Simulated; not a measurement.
**Point defect H on the O site in wurtzite ZnO**

Calculation: PBE, PAW (plane waves to 420 eV). Cell: 96 sites, 3×2×2; final energies on a 2×2×2 shifted mesh. Site at the start: the O site. Charged cells carry a point-charge image correction with potential alignment at far atoms. Dielectric constants: PBE linear response of the host. Host gap at this level: 0.74 eV. These values are not converged in cell size to better than tenths of an eV. Levels are measured in PBE's own, too narrow, gap. Spin–orbit coupling is left out. Each state is the lowest found from its start.

Formation energies E_f are given with the Fermi level at the valence-band maximum. Chemical conditions: O-rich (Δμ(O) = 0.00 eV, Δμ(H) = -1.25 eV, bounded by H2O molecule; only phases computed here count, gases as isolated molecules at 0 K). Reference phases: H: H2 molecule in a box, O: O2 molecule in a box.

Charges from +1 to −1 were run; one beyond them could lie lower near a band edge.

```
charge         moment (μB)  largest move off a lattice site (Å)  image correction with alignment (eV)  E_f, O-rich (eV)
------  ------------------  -----------------------------------  ------------------------------------  ----------------
+1      not spin-polarised                                 0.36                                  0.11              3.62
0*                quenched                                 0.33                                     –                 –
−1*     not spin-polarised                                 0.32                                     –                 –
```

* At this level the carrier isn't localised at the defect: at charge 0 electrons occupy the conduction band; at charge −1 electrons occupy the conduction band. Such a state is shallow or no state of the defect, and this cell gives it no level.

Starting moments that weren't kept: charge 0 began with 1 μB and ended with 0.0.

Flagged in the runs: a doubtful potential alignment, a host whose relaxation on this sampling wasn't shown to rest.
